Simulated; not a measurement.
## A computed series for WO3: carrier doping

Consider WO3 (space group Cmcm, No. 63; a cell from a computed database, its experimental status unchecked).

```yaml
crystal:
  lattice:
    - [2.72697, -2.73717, 0.00000]
    - [2.72697, 2.73717, 0.00000]
    - [0.00000, 0.00000, 7.46034]
  atoms:
    - { symbol: W, position: [0.55864, 0.44136, 0.75000] }
    - { symbol: W, position: [0.44136, 0.55864, 0.25000] }
    - { symbol: O, position: [0.50000, 0.50000, 0.50000] }
    - { symbol: O, position: [0.50000, 0.50000, 0.00000] }
    - { symbol: O, position: [0.47915, 0.01772, 0.25000] }
    - { symbol: O, position: [0.52085, 0.98228, 0.75000] }
    - { symbol: O, position: [0.01772, 0.47915, 0.75000] }
    - { symbol: O, position: [0.98228, 0.52085, 0.25000] }
```

Carriers are added at fixed cell with a uniform background, and the atoms are relaxed anew at each density (the positions above are those without doping); the Fermi–Dirac width is that of 300 K.

Computed with PBEsol, no SOC.

Notes on the quantities. Fermi level from band edge: Fermi level relative to the doped band's edge (positive inside the band; to 0.05 eV).

| electron density (10^21 cm⁻³) | Fermi level from band edge (eV) |
|---|---|
| 3 | 0.50 |
| 5 | ? |
| 7 | 1.00 |
| 10 | 1.15 |

### Question
Fit E_F = C n^s, fitted as a line in log–log form (a parabolic band gives s = 2/3) to the rows shown and predict the withheld row.

### Answer
Least squares on the printed values gives C = 0.23 eV, s = 0.71 (largest residual 0.07 eV); this predicts 0.73 eV, and the run gives 0.60 eV, 0.13 lower. The band is not rigid here: the first W atom's x coordinate relaxes from 0.559 without doping to 0.502 at the highest density, so a single power law need not hold.

Carriers are added with a uniform compensating background; total energy and stress of such cells depend on the potential's zero and are not compared; many-body gap narrowing is missing at this level. No phonon test of stability was made.
